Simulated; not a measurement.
The reference is Li2S in the anti-fluorite structure (space group Fm-3m, No. 225; a = 5.7057 Å). Axes: x, y, z lie along the cube axes.

Method: PBE, no SOC.

Perturbation: tensor shear ε_xy = +1.43 % (engineering shear γ = 0.0286); the atoms relax in the strained cell.

### Question
Predict the stress tensor and what it implies for the stiffness.

### Answer
Stress of the strained cell less that of the base (GPa, compression positive):
```
   0.03   -0.96    0.00
  -0.96    0.03    0.00
   0.00    0.00    0.02
```

Then −Δσ/γ with γ = 2ε = 0.0286 gives secant stiffness values (nonlinear terms included at this strain): C66 ≈ 33 GPa.

Stability against distortions was not tested.
